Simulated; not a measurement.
Consider NaF in the rock salt structure (space group Fm-3m, No. 225; a = 4.702 Å). Axes: x, y, z lie along the cube axes.

The values are results of PBE/PAW, scalar-relativistic without spin-orbit coupling, not measurements.

Before the change:

The band gap comes out as 6.09 eV.

One thing is altered: a free-standing slab of 7 layers (14 atoms, 2 a layer) is cut normal to the z axis, with 15 Å of vacuum and the in-plane cell held at bulk.

### Question
What happens to the band gap, change of the spacing d12 from its bulk value of 2.351 Å and excess energy per area of both faces?

### Answer
The band gap decreases by 0.41 eV (6.09 eV → 5.68 eV); the change of the spacing d12 from its bulk value of 2.351 Å amounts to -0.2 %; the excess energy per area of both faces (slab less bulk energy over the cell's area: twice a surface energy) comes out as 0.54 J/m².

The excess energy carries the mismatch between the slab's and the bulk's meshes. No phonon test of stability was made.
